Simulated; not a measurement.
Start of a relaxation of rock-salt MgO (0 0 1) on zinc-blende GaSb (0 0 1) (film strained to the substrate, faces as cut), prepared with a machine-learned potential:

```yaml
crystal:
  lattice:
    - [4.39298, 0.00000, -0.00201]
    - [0.00000, 4.39298, 0.00000]
    - [-1.11241, 2.19649, 31.76664]
  atoms:
    - { symbol: Ga, position: [0.04572, 0.90422, 0.19156] }
    - { symbol: Ga, position: [0.50985, 0.45301, 0.09397] }
    - { symbol: Ga, position: [0.09087, 0.80911, 0.38179] }
    - { symbol: Ga, position: [0.56954, 0.35658, 0.28685] }
    - { symbol: Ga, position: [0.61224, 0.26152, 0.47697] }
    - { symbol: Sb, position: [0.02429, 0.42815, 0.14369] }
    - { symbol: Sb, position: [0.47972, 0.97675, 0.04650] }
    - { symbol: Sb, position: [0.08093, 0.33290, 0.33420] }
    - { symbol: Sb, position: [0.55760, 0.88026, 0.23948] }
    - { symbol: Sb, position: [0.12437, 0.23869, 0.52262] }
    - { symbol: Sb, position: [0.60229, 0.78557, 0.42887] }
    - { symbol: Mg, position: [0.25967, 0.65322, 0.69355] }
    - { symbol: Mg, position: [0.75913, 0.15320, 0.69359] }
    - { symbol: Mg, position: [0.74357, 0.68542, 0.62915] }
    - { symbol: Mg, position: [0.24158, 0.18608, 0.62783] }
    - { symbol: Mg, position: [0.29392, 0.58737, 0.82524] }
    - { symbol: Mg, position: [0.79373, 0.08738, 0.82520] }
    - { symbol: Mg, position: [0.77666, 0.62019, 0.75961] }
    - { symbol: Mg, position: [0.27658, 0.12029, 0.75941] }
    - { symbol: Mg, position: [0.32952, 0.52137, 0.95726] }
    - { symbol: Mg, position: [0.82679, 0.02170, 0.95659] }
    - { symbol: Mg, position: [0.81180, 0.55433, 0.89133] }
    - { symbol: Mg, position: [0.31036, 0.05473, 0.89054] }
    - { symbol: O, position: [0.76000, 0.65264, 0.69473] }
    - { symbol: O, position: [0.25879, 0.15276, 0.69449] }
    - { symbol: O, position: [0.24263, 0.68549, 0.62902] }
    - { symbol: O, position: [0.74034, 0.18543, 0.62914] }
    - { symbol: O, position: [0.79447, 0.58728, 0.82544] }
    - { symbol: O, position: [0.29336, 0.08740, 0.82520] }
    - { symbol: O, position: [0.27708, 0.62000, 0.76001] }
    - { symbol: O, position: [0.77630, 0.12001, 0.76001] }
    - { symbol: O, position: [0.83150, 0.52193, 0.95614] }
    - { symbol: O, position: [0.32436, 0.02244, 0.95511] }
    - { symbol: O, position: [0.31205, 0.55458, 0.89084] }
    - { symbol: O, position: [0.81000, 0.05468, 0.89065] }
```

All values below come from PBE (plane waves to 420 eV, PAW). Spin–orbit coupling is left out; the runs are not spin-polarised. Its k-point mesh 5×5×1, Fermi–Dirac width 0.05 eV.

Held fixed: cell quantities a, b, gamma; free forces relaxed under 0.04 eV/Å.

What does it relax into, and how much energy is released?

The energy falls by 0.455 eV, and the end has space group Cm, which the start had and the run cannot lower.

```yaml
crystal:
  lattice:
    - [4.39171, 0.00000, -0.10585]
    - [0.00000, 4.39298, 0.00004]
    - [-1.86320, 2.19675, 31.34896]
  atoms:
    - { symbol: Ga, position: [0.95295, 0.91189, 0.17607] }
    - { symbol: Ga, position: [0.33499, 0.46295, 0.07412] }
    - { symbol: Ga, position: [0.06663, 0.81266, 0.37447] }
    - { symbol: Ga, position: [0.50752, 0.36223, 0.27536] }
    - { symbol: Ga, position: [0.62497, 0.26271, 0.47433] }
    - { symbol: Sb, position: [0.88702, 0.43701, 0.12585] }
    - { symbol: Sb, position: [0.58416, 0.97850, 0.04304] }
    - { symbol: Sb, position: [0.03748, 0.33769, 0.32443] }
    - { symbol: Sb, position: [0.48204, 0.88730, 0.22525] }
    - { symbol: Sb, position: [0.15385, 0.23832, 0.52320] }
    - { symbol: Sb, position: [0.59608, 0.78824, 0.42330] }
    - { symbol: Mg, position: [0.24381, 0.65214, 0.69581] }
    - { symbol: Mg, position: [0.74381, 0.15216, 0.69576] }
    - { symbol: Mg, position: [0.70457, 0.68487, 0.63034] }
    - { symbol: Mg, position: [0.20346, 0.18576, 0.62858] }
    - { symbol: Mg, position: [0.32376, 0.58528, 0.82948] }
    - { symbol: Mg, position: [0.82431, 0.08528, 0.82949] }
    - { symbol: Mg, position: [0.78383, 0.61863, 0.76279] }
    - { symbol: Mg, position: [0.28400, 0.11875, 0.76257] }
    - { symbol: Mg, position: [0.40203, 0.51826, 0.96351] }
    - { symbol: Mg, position: [0.91148, 0.01823, 0.96356] }
    - { symbol: Mg, position: [0.86375, 0.55159, 0.89685] }
    - { symbol: Mg, position: [0.36483, 0.05218, 0.89568] }
    - { symbol: O, position: [0.74518, 0.65128, 0.69755] }
    - { symbol: O, position: [0.24534, 0.15136, 0.69738] }
    - { symbol: O, position: [0.20484, 0.68491, 0.63028] }
    - { symbol: O, position: [0.70554, 0.18500, 0.63011] }
    - { symbol: O, position: [0.82560, 0.58449, 0.83110] }
    - { symbol: O, position: [0.32556, 0.08458, 0.83093] }
    - { symbol: O, position: [0.28534, 0.61793, 0.76423] }
    - { symbol: O, position: [0.78531, 0.11794, 0.76422] }
    - { symbol: O, position: [0.90475, 0.51835, 0.96334] }
    - { symbol: O, position: [0.40103, 0.01617, 0.96769] }
    - { symbol: O, position: [0.36595, 0.55105, 0.89795] }
    - { symbol: O, position: [0.86585, 0.05107, 0.89793] }
```
